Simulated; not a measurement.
# Hypothetical I4_132 B: pressure series

Take B (space group I4_132, No. 214; a hypothetical phase, not in the database extracts checked) as the base.

```xyz
4
Lattice="-2.3264 2.3264 2.3264 2.3264 -2.3264 2.3264 2.3264 2.3264 -2.3264" Properties=species:S:1:pos:R:3 pbc="T T T"
B      1.7448     0.5816    -0.5816
B      0.5816    -0.5816     1.7448
B     -0.5816     1.7448     0.5816
B      0.5816     0.5816     0.5816
```

Cell and atoms are relaxed at each pressure.

Levels (PAW): PBE (420 eV, scalar-relativistic without spin-orbit coupling); PBEsol (420 eV, without spin-orbit coupling).

The base cell above is that of PBE; each level relaxes its own structures.

| case | shortest interatomic distance, PBE | shortest interatomic distance, PBEsol |
|---|---|---|
| pressure −2 GPa | 1.656 Å | 1.648 Å |
| pressure −1 GPa | 1.650 Å | (withheld) |
| pressure 0.3 GPa | 1.644 Å | 1.637 Å |
| pressure 0.7 GPa | 1.642 Å | 1.635 Å |
| pressure 1.5 GPa | 1.638 Å | (withheld) |
| pressure 3 GPa | 1.631 Å | (withheld) |
| pressure 5 GPa | 1.622 Å | (withheld) |
| pressure 7.5 GPa | 1.611 Å | 1.605 Å |
| pressure 10 GPa | 1.601 Å | 1.595 Å |

Question: Some entries are withheld; estimate them.

Answer: 
- pressure −1 GPa, shortest interatomic distance, PBEsol: 1.643 Å
- pressure 1.5 GPa, shortest interatomic distance, PBEsol: 1.631 Å
- pressure 3 GPa, shortest interatomic distance, PBEsol: 1.624 Å
- pressure 5 GPa, shortest interatomic distance, PBEsol: 1.615 Å

PBE lies above PBEsol in every row, by roughly 0.007 Å. They put the cases in the same order.

Load acts through the strain it causes; cell and atoms are relaxed under it. No phonon test of stability was made. Competing high-pressure phases were not computed.
